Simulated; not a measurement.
An input (PBE (PAW, no SOC), earlier PAW set):

Input:
```yaml
crystal:
  lattice:
    - [3.9920255167, 0, 0]
    - [0, 4.021167303, 0]
    - [0, 0, 4.2285425057]
  atoms:
    - { symbol: Nb, position: [0.5, 0.5, 0.4590223216] }
    - { symbol: K, position: [0, 0, 0.9414006799] }
    - { symbol: O, position: [0.5, 0.5, 0.8923165392] }
    - { symbol: O, position: [0.5, 0, 0.4066302296] }
    - { symbol: O, position: [0, 0.5, 0.4066302296] }
basis: { ecutwfc: 420, ecutrho_ratio: 4, xc_grid: 2, fft_grid_basis: typed }
kpoints: { mp_grid: { grid: [8, 8, 8] } }
hamiltonian:
  xc: pbe
  dispersion: none
  pseudopotentials: { paw: { folder: ./paw }, kind: paw }
scf: { occupations: { method: fermi_dirac, width: 0.05 }, convergence: { dr2_threshold: 0.0000000005 } }
relax: { f_tol: 0.005, max_steps: 50 }
output: { forces: true, stress: true }
checkpoint: { write: state.ck, write_every: 1000 }
```

Which symmetry and how many k-points will the program report, and about how many plane waves at Γ?

Space group Pmm2 (ITA 25) with 4 operations, k-points 125 of 512, and 1323 plane waves at Γ.

And the final pressure?

-1.12 GPa (compression positive).

The cells carry an imposed strain or load. Whether these cells are dynamically stable was not tested. The cell was made from KNbO₃ (space group P4mm, No. 99) by this change: uniaxial strain ε_yy = +0.73 %. This is not the structure that KNbO3 has at room temperature and ambient pressure.
